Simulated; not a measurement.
ZnS, alloy series

The reference is ZnS in the wurtzite structure (space group P6_3mc, No. 186; a = 3.8061 Å, c = 6.2447 Å).

The other end (x = 1) is CdS in the wurtzite structure (space group P6_3mc, No. 186): 25.40 Å³/atom, gap 1.63 eV.

Cd replaces a fraction x of Zn; each row is one arrangement (x, atoms in the cell, starting space group or random), fully relaxed.

Calculations: DFT with r2SCAN, PAW potentials and a 500 eV plane-wave cutoff, without spin-orbit coupling.

Candidates:
(a) x(Cd) = 0.5, 12 atoms, Cm
(b) x(Cd) = 0.833, 12 atoms, R3
(c) x(Cd) = 0.333, 12 atoms, P6_3mc
(d) x(Cd) = 0.333, 12 atoms, Cc

For the base:

| Quantity | Value |
|---|---|
| Volume per atom | 19.59 Å³ |

Task: Order them by volume per atom, highest first.

Result: (b) x(Cd) = 0.833, 12 atoms, R3 (24.31 Å³), (a) x(Cd) = 0.5, 12 atoms, Cm (22.29 Å³), (c) x(Cd) = 0.333, 12 atoms, P6_3mc (21.41 Å³), (d) x(Cd) = 0.333, 12 atoms, Cc (21.34 Å³)

Each cell is one ordered arrangement of few atoms, which overstates ordering effects compared with a random alloy. No phonon test of stability was made.
